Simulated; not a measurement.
Base system: BaTe in the rock salt structure (space group Fm-3m, No. 225; a = 6.941 Å).

The values are results of PBEsol, no SOC, not measurements.

Before the change:

| Quantity | Result |
|---|---|
| Electron mass | 1.3 mₑ along k, 0.26 mₑ across (at X) |

Perturbation: the cell is scaled by 1.0150 in all directions, atoms relaxed at fixed cell.

**Question.** Estimate the effect on the electron mass.

**Answer.** The electron mass becomes 1.3 mₑ along k, 0.27 mₑ across (at X) (base: 1.3 mₑ along k, 0.26 mₑ across (at X)).

**Question.** Estimate the effect on the mean gap deformation potential ΔEg/Δln V.

**Answer.** The mean gap deformation potential ΔEg/Δln V comes out as +2.1 eV.

With Te present, leaving out spin-orbit coupling can change the band edges. The cells carry an imposed strain or load. Masses are band curvatures over ±0.01 Å⁻¹ around the edge. Along k means along the line from Γ to the band edge. Whether these cells are dynamically stable was not tested.
